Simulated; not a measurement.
N on the O site (N_O) in metastable alpha Ga2O3: one set of geometries, relaxed with PBE, evaluated (PAW, plane waves to 420 eV, 500 eV under r2SCAN) with PBE, r2SCAN.

Details: 120-site cell; 2×2×2 Γ-centred k-points; start: the O site; charged states image-corrected; energies good to tenths of an eV; flagged in the runs: a host whose relaxation on this sampling wasn't shown to rest, a strain field that reaches the edge of the cell.

```csv
quantity,PBE,r2SCAN
host gap (eV),2.40,3.08
ε(+1/0) above the VBM (eV),not settled,not settled
ε(0/−1) above the VBM (eV),1.03,1.43
"neutral formation energy against N2 molecule in a box, O2 molecule in a box (eV)",4.86,4.85
largest moment on one atom at charge 0 (μB),0.55,0.61
```

PBE narrows the gap by 0.68 eV against r2SCAN, the highest level run, and puts the level shown 0.40 eV lower above the valence-band maximum (from the rounded values).

"Not settled" means that the runs don't show clearly whether the +1 state's holes are localised. In its relaxed geometry N has moved by 0.95 Å and sits 1.61 Å from an O atom, as in an N–O bond, so the state isn't simply a hole in the host's valence band.

The program is an electronic-structure code.
